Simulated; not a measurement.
Input and output of a relaxation of cell and atoms for KCrF3 (P4/mmm, 5 atoms in the cell).

Method of the run: LDA (PW92)+U, default PAW files made with PBE (plane waves).

The change in words: atoms on their sites; relax: default → cell and atoms. Reference geometry:
```yaml
crystal:
  lattice:
    - [4.10589, 0.00000, 0.00000]
    - [0.00000, 4.10589, 0.00000]
    - [0.00000, 0.00000, 4.61444]
  atoms:
    - { symbol: K, position: [0.50000, 0.50000, 0.51084] }
    - { symbol: Cr, position: [0.00000, 0.00000, 0.00000], spin: 3.0 }
    - { symbol: F, position: [0.00000, 0.00000, 0.50000] }
    - { symbol: F, position: [0.00000, 0.50000, 0.00000] }
    - { symbol: F, position: [0.50000, 0.00000, 0.00000] }
```
(The spins are starting values, not results.)

Reference input (self-consistent single point, DFT, LDA (PW92)+U, plane waves, default PAW files made with PBE): basis.ecutwfc = 30.9 Ry; kpoints.mp_grid.grid = 5 5 5; hamiltonian.xc = lda; hamiltonian.pseudopotentials = {kind: paw} (the program's default PAW files); hamiltonian.hubbard.sites = [{species: Cr, l: d, u_eff: 3.7}] eV; hamiltonian.hubbard.projectors = ortho-atomic; magnetization.spin_polarized = true; scf.occupations.method = fermi_dirac; scf.occupations.width = 0.0007 Ry. This run's input differs from it in these lines:

```diff
@@ -7,3 +7,3 @@
   atoms:
-    - { symbol: K, position: [0.50000000, 0.50000000, 0.51083600] }
+    - { symbol: K, position: [0.50000000, 0.50000000, 0.50000000] }
     - { symbol: Cr, position: [0.00000000, 0.00000000, 0.00000000], spin: 3.0 }
@@ -27,2 +27,4 @@
   occupations: { method: fermi_dirac, width: 0.0007 Ry }
+relax:
+  cell: {}
 output:
```

Output, abridged:

```
   [... SCF lines of the steps left out ...]
relax step   1: F+E_penalty+E_count = -7202.65439511 eV  Δ(F+E_penalty+E_count) = +0.000e0 eV  max|allowed force component| = 2.063e-29 eV/Å  Δτ_max = 0.0000 Å  P = -7.472 GPa  Ω = 77.792 Å³  (20 SCF iters, dr2 threshold 1.00e-7 eV, accepted)
relax step   2: F+E_penalty+E_count = -7202.87346793 eV  Δ(F+E_penalty+E_count) = -2.191e-1 eV  max|allowed force component| = 1.799e-29 eV/Å  Δτ_max = 0.0000 Å  P = -2.423 GPa  Ω = 71.583 Å³  energy of the carried Pulay correction = +2.738e-2 eV  [...]
   [... lines left out ...]
relax step   7: F+E_penalty+E_count = -7202.88516042 eV  Δ(F+E_penalty+E_count) = -3.353e-3 eV  max|allowed force component| = 7.021e-30 eV/Å  Δτ_max = 0.0000 Å  P = +0.013 GPa  Ω = 69.034 Å³  energy of the carried Pulay correction = +2.397e-3 eV  [...]
relax step   8: F+E_penalty+E_count = -7202.88309144 eV  Δ(F+E_penalty+E_count) = +2.069e-3 eV  max|allowed force component| = 6.291e-30 eV/Å  Δτ_max = 0.0000 Å  P = -0.029 GPa  Ω = 69.034 Å³  stress off target by 4.11e-2 GPa  SCF on the basis [...]
basis re-selected at this cell: Δ(F+E_penalty+E_count) = +2.069e-3 eV, ΔP = -0.042 GPa vs the last step
the relaxation is at rest under the 16 symmetry operations that the run kept from its start: a minimum is not shown …
Magnetization: 4.0000 μB (24.0000 up, 20.0000 down)
Absolute magnetization: 4.0465 μB (∫|ρ↑−ρ↓|, with the PAW one-centre terms)
Spin contamination: 0.0067 ħ² per cell (⟨S²⟩ above its minimum at these occupations)
   [... lines left out ...]
Free energy (F): -7202.883091 eV
Fermi energy:    8.233536 eV
  cell:  # Å, volume = 69.0342 Å³
Crystal: 5 atoms, lattice volume = 69.034 Å³
preconditioner: auto → Resta (q_TF=auto, 2.531 Å⁻¹)
spin=Collinear: Resta preconditioning applied to the charge; magnetization (m = ρ↑ − ρ↓) channel mixes plain (no charge-response kernel on spin).
preconditioner: auto → Kerker (q_TF=auto, 2.531 Å⁻¹)
spin=Collinear: Kerker preconditioning applied to the charge; magnetization (m = ρ↑ − ρ↓) channel mixes plain (no charge-response kernel on spin).
spin-set hold released at iteration 4 (site moments contracting)
Crystal: 5 atoms, lattice volume = 69.034 Å³
   [... lines left out ...]
    - [0.0, 0.0, 4.430378156165596]
  atoms:
    - { symbol: K, position: [0.5, 0.5, 0.49999999999999994] }
    - { symbol: Cr, position: [6.367191521228321e-35, -5.2449167566952735e-37, 0.0] }
    - { symbol: F, position: [4.1592876987592207e-35, -9.147684509275509e-36, 0.49999999999999994] }
    - { symbol: F, position: [-1.6957800727760615e-34, 0.5, 0.0] }
    - { symbol: F, position: [0.5, 1.1133423735500265e-35, 0.0] }
```

The run converged. 

Summary of the result:
- Free energy E − TS (on the zero of these files): -7202.8831 eV
- Top of the valence band (on the code's own zero): 7.92 eV
- Gap on the k-point mesh: 0.62 eV
- Pressure: -0.03 GPa
- Size of the cell's spin moment: 4.00 μB
- Hubbard energy: 0.950 eV
- Final cell: a = 3.947 Å, b = 3.947 Å, c = 4.430 Å, α = 90.00°, β = 90.00°, γ = 90.00°
- Final volume per atom: 13.81 Å³
- Self-consistent calculations in the whole run: 9

The starting cell comes from a database of computed structures (which also holds hypothetical and non-ambient phases and stackings), without a prior relaxation at this level. Its lattice was rescaled by up to half a per cent. With one magnetic atom in the cell only a parallel order is possible. With U or open f shells several self-consistent states can exist. The relaxation keeps the symmetry of its start, so its end need not be a minimum. The program's pressure includes its estimate of the finite-basis (Pulay) stress. Without the estimate this run gives -0.77 GPa.

These are the values that this program gave, and no reference: magnets with a U can end in a higher state.

Cost on one core of a shared machine: roughly 40 s.

Keys are those of the program.
